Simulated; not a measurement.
Convergence study of the k-point mesh for a (001) slab of Nb2C (cut from a parent of space group no. 164; 6 atoms in the cell)

```xyz
6
Lattice="3.1326 0.0000 0.0000 -1.5663 2.7129 0.0000 0.0000 0.0000 21.4694" Properties=species:S:1:pos:R:3 pbc="T T T"
Nb     1.5663     0.9043     7.0000
Nb     0.0000     1.8086     9.4987
C      0.0000     0.0000     8.2494
Nb     1.5663     0.9043    11.9706
Nb     0.0000     1.8086    14.4694
C      0.0000     0.0000    13.2200
```

Method of the run: PBEsol, default PAW files made with PBE (plane waves).

Base settings: basis.ecutwfc = 420 eV; kpoints.mp_grid.grid = 11 11 1; hamiltonian.xc = pbesol; hamiltonian.pseudopotentials = {kind: paw} (the program's default PAW files); scf.occupations.method = gaussian; scf.occupations.width = 0.1 eV.

Only quantities that move along the ladder and can be compared are tabulated.

The count of work is k-points × plane waves × bands × iterations; it is no time. 

The starting cell comes from a database of computed structures (which also holds hypothetical and non-ambient phases and stackings), without a prior relaxation at this level. The slab is cut from that crystal, and its faces are unrelaxed. Its lattice was rescaled by up to half a per cent. Spin polarisation is off. In the base run, forces exceed 1 eV/Å.

| kpoints.mp_grid.grid | free energy less the last step's (meV/atom) | largest difference of a force vector from the last step's (eV/Å) | count of work / last |
|---|---|---|---|
| 2 2 1 | 156.39 | 1.388 | 0.031 |
| 3 3 1 | -0.90 | 0.453 | 0.039 |
| 4 4 1 | -76.97 | 0.208 | 0.042 |
| 5 5 1 | -4.22 | 0.218 | 0.059 |
| 6 6 1 | 2.97 | 0.186 | 0.073 |
| 7 7 1 | 3.92 | 0.043 | 0.083 |
| 8 8 1 | 7.13 | 0.045 | 0.10 |
| 9 9 1 | -0.62 | 0.057 | 0.12 |
| 10 10 1 | -0.81 | 0.044 | 0.15 |
| 11 11 1 | 0.09 | 0.022 | 0.17 |
| 12 12 1 | -0.98 | 0.013 | 0.20 |
| 14 14 1 | 0.04 | 0.013 | 0.25 |
| 16 16 1 | 0.27 | 0.004 | 0.31 |
| 19 19 1 | 0.11 | 0.003 | 0.42 |
| 23 23 1 | -0.04 | 0.001 | 0.58 |
| 26 26 1 | 0.01 | 0.001 | 0.73 |
| 31 31 1 | 0.00 | 0.000 | 1.0 |

Coarsest kpoints.mp_grid.grid that holds the free energy within 5 meV/atom of the last step, with all finer ones: 9 9 1, at 0.12 of the last step's count of work; the step before is off by 7.1 meV/atom.

Coarsest kpoints.mp_grid.grid that holds the forces within 0.02 eV/Å of the last step, with all finer ones: 12 12 1, at 0.20 of the last step's count of work; the step before is off by 0.022 eV/Å.

Keys are those of the program.
